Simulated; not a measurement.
Start from Ca in the fcc (Cu type) structure (space group Fm-3m, No. 225; a = 5.526 Å).

(Cell as relaxed with PBE.)

Levels (PAW, earlier PAW set): PBE (420 eV, without spin-orbit coupling); r2SCAN (500 eV, without spin-orbit coupling).

Each level relaxes its own structure.

```tsv
quantity	PBE	r2SCAN
volume per atom	42.20 Å³	___
lattice parameter a	10.443 bohr	___
band gap	zero	___
```

Question: Predict the r2SCAN column.

Answer: 
- volume per atom, r2SCAN: 43.17 Å³
- lattice parameter a, r2SCAN: 10.523 bohr
- band gap, r2SCAN: zero

PBE's volume per atom lies 0.97 Å³ below r2SCAN's (2.3 %); PBE's lattice parameter a lies 0.080 bohr below r2SCAN's (0.8 %); the two agree on the band gap. Neither level is exact; r2SCAN is the comparison here, not a measurement.

Whether these cells are dynamically stable was not tested.
